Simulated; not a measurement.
Se on a N site (surface) in a 2x2 cell of the 1x1 (10-10) surface of wurtzite GaN (cut with top plane Ga + N)

Host crystal: wurtzite GaN, with a band gap (PBE, scalar-relativistic without spin-orbit coupling).

All values below come from PBE (plane waves to 420 eV, PAW).

Slab: 64 atoms, 9.3 Å thick at the start (thin: gaps and levels are the slab's own); k 3x2x1, smearing 0.01 eV, dipole-corrected; 16 atoms held, the rest relaxed; held to the start's symmetry, so lower structures may exist; spin-polarised, ending with about 0.7 μB a cell, a value that depends on the mesh; orders that need a larger cell were not tried, no spin-orbit, no U. The slab shows no gap over 0.04 eV on its mesh.

- formation energy against ½ N2(g), trigonal Se: -0.31 eV
- change of the step from the bottom to the top vacuum level, against the clean slab: -0.023 eV
- energy released by relaxation: 8.84 eV
- largest move of a host atom: 0.87 Å
